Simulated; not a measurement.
Reference: AlSb (F-43m), PBEsol with spin-orbit coupling, rigid bands (plane waves, PAW); axes and stresses refer to this cell.

```
CELL_PARAMETERS angstrom
      0.00000     3.07875     3.07875
      3.07875     0.00000     3.07875
      3.07875     3.07875     0.00000
ATOMIC_POSITIONS crystal
  Al 0.00000 0.00000 0.00000
  Sb 0.75000 0.75000 0.75000
```

The hole conductivity mass is 0.39 mₑ, the Seebeck coefficient, n-type 1e19 cm⁻³ comes out as -327 μV/K and the electron conductivity mass is 0.36 mₑ.

Question: Change: uniaxial stress along [111] of -1 GPa (compression positive). What happens to hole conductivity mass, Seebeck coefficient, n-type 1e19 cm⁻³, electron conductivity mass?

Answer: hole conductivity mass falls to 0.34 mₑ; Seebeck coefficient, n-type 1e19 cm⁻³ moves little, to -336 μV/K; electron conductivity mass moves little, to 0.36 mₑ.

Question: Change: uniaxial stress along [111] of 1 GPa (compression positive). What happens to hole conductivity mass, Seebeck coefficient, n-type 1e19 cm⁻³, electron conductivity mass?

Answer: hole conductivity mass falls to 0.32 mₑ; Seebeck coefficient, n-type 1e19 cm⁻³ moves little, to -330 μV/K; electron conductivity mass moves little, to 0.36 mₑ.

Masses are for dilute carriers at 300 K, harmonic means over directions unless an axis is named. Seebeck coefficients are for the stated density at 300 K, with one relaxation time for all states and whether or not that doping can be reached. Stresses and pressures are the targets of the relaxation.  The structure type is held under load, also where the real crystal would transform.
